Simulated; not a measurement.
## Effect of Li interstitial (started 2.30 Å from the nearest host atom), symmetric start on CoSi2

The reference is a 24-atom supercell of CoSi$_{2}$ (space group Fm-3m, No. 225; a = 5.3127 Å; non-magnetic) at its relaxed geometry.

It is then changed as follows: one Li atom is added in an open site, starting 2.30 Å from the nearest host atom, atoms relaxed at fixed cell.

Level of theory: PBEsol (PAW, spin-orbit coupling left out), earlier PAW set. k-mesh 6×6×6 (Γ-centred); smearing 0.05 eV (Fermi–Dirac).

The pressure goes from zero to 3.1 GPa and the total moment of the cell is 0.0 μB. The final site of the added atom is 8 Si at 2.37 Å and 6 Co at 2.64 Å.

The cell is small, so the values are those of an ordered compound at a high defect concentration; dilute-limit values will differ. The defect started on the symmetric site and kept its symmetry, so it may sit on a saddle. The base was started with a moment on Co and lost it, as expected for CoSi2, a non-magnetic metal. Spin-polarised in the final run: Li interstitial (started 2.30 Å from the nearest host atom); the other runs are not. The defect cell was started with zero moments on Co and ends with 0.0 μB, so a magnetic state was not searched for.
